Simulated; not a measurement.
## Free linear chain of I atoms

All values below come from PBE (plane waves to 420 eV, PAW). Mesh 1×1×52. No spin polarisation, so a magnetic state wasn't tested. One-dimensional cell, images about 11 Å apart. A hypothetical model. Symmetry and one short period hold its shape; lower forms weren't sought. Pairing along the axis, which can open a gap, is among the distortions not tried. Values not marked SOC lack spin–orbit coupling. Buckling under compression is shut out by symmetry and the short period.

| Property | Result |
|---|---|
| period along the axis (2 atoms) | 5.873 Å |
| PBE gap | none (under 0.01 eV) |
| crossings of the Fermi level between Γ and the zone edge (49 points) | 3, each for both spins (ideal conductance 3 × 2e²/h) |
| work function (PBE) | 6.23 eV |
| axial stiffness dF/dε | 24 nN |

```
CELL_PARAMETERS angstrom
     11.00000     0.00000     0.00000
      0.00000    11.00000     0.00000
      0.00000     0.00000     5.87324
ATOMIC_POSITIONS crystal
  I  0.50000 0.50000 0.00000
  I  0.50000 0.50000 0.50000
```
